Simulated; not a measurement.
Consider HgSe in the zinc blende structure (space group F-43m, No. 216; a = 6.260 Å). Axes: x, y, z lie along the cube axes.

The values are results of plane-wave PAW DFT at the PBE level (unnamed code 420 eV), no spin-orbit coupling, not measurements.

Strains are applied to the cell and any free atomic positions relax; under biaxial strain the out-of-plane vector relaxes too.

One change was made to it. Results:

| quantity | base | after |
|---|---|---|
| pressure (mean of the normal stresses, compression positive) | 0.0 GPa | 0.1 GPa |
| shortest interatomic distance | 2.711 Å | 2.708 Å |
| energy relative to the base (free energy F) | 0 meV/atom | +0.2 meV/atom |

**Question.** Which of these changes matches the shifts?
A) biaxial strain −0.50 %, plane normal [001], relaxed out of plane
B) biaxial strain −1.50 %, plane normal [001], relaxed out of plane
C) biaxial strain +3.00 %, plane normal [001], relaxed out of plane
D) biaxial strain −2.00 %, plane normal [001], relaxed out of plane

**Answer.** A, biaxial strain −0.50 %, plane normal [001], relaxed out of plane. For comparison, the energy relative to the base in the other runs: biaxial strain −1.50 %, plane normal [001], relaxed out of plane gives +1.6 meV/atom; biaxial strain −2.00 %, plane normal [001], relaxed out of plane gives +2.8 meV/atom; biaxial strain +3.00 %, plane normal [001], relaxed out of plane gives +5.9 meV/atom.

Whether these cells are dynamically stable was not tested. The final runs are not spin-polarised.
